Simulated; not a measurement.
Take GaN in the zinc blende structure (space group F-43m, No. 216; a = 4.498 Å) as the base. Axes: x, y, z lie along the cube axes.

All numbers come from plane-wave PAW DFT at the PBEsol level (unnamed code 420 eV), no SOC, earlier PAW set.

It is then changed as follows: a free-standing slab of 7 layers (14 atoms, 2 a layer) is cut normal to [110], with 15 Å of vacuum and the in-plane cell held at bulk.

Problem. How does this affect the excess energy per area of both faces?

Solution. The excess energy per area of both faces (slab less bulk energy over the cell's area: twice a surface energy) comes out as 3.89 J/m².

Problem. What happens to the change of the spacing d23 from its bulk value of 1.590 Å?

Solution. The change of the spacing d23 from its bulk value of 1.590 Å is +2.1 %.

Slab and bulk use different k-meshes, which limits the precision of the excess energy. No phonon test of stability was made. This is not the structure that GaN has at room temperature and ambient pressure.
